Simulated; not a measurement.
Seebeck coefficient (μV/K, mean over directions) of n-type PbSe (Fm-3m) against carrier density, PBEsol with spin-orbit coupling, rigid bands. Computed gap 0.31 eV; densities at which minority carriers matter at this gap, or further valleys turn the trend, are left out. Conductivity mass 0.26 mₑ (harmonic mean over directions), N_c = 2.4e19 cm⁻³ at 300 K.

| electron density | 300 K |
|---|---|
| 1e18 cm⁻³ | ? |
| 3e18 cm⁻³ | -377 |
| 1e19 cm⁻³ | -274 |
| 3e19 cm⁻³ | ? |
| 1e20 cm⁻³ | -99 |
| 3e20 cm⁻³ | ? |
| 1e21 cm⁻³ | -29 |

Question: Complete the blanks.

Answer: 
- 1e18 cm⁻³, 300 K: -472
- 3e19 cm⁻³, 300 K: -183
- 3e20 cm⁻³, 300 K: -52

Rigid bands with a gap fixed in temperature, one relaxation time for all states, no polarons or phonon drag, and whether or not such doping can be reached. With spin-orbit coupling this level can invert the band order at L, and then gap and masses differ in kind from the real crystal's.
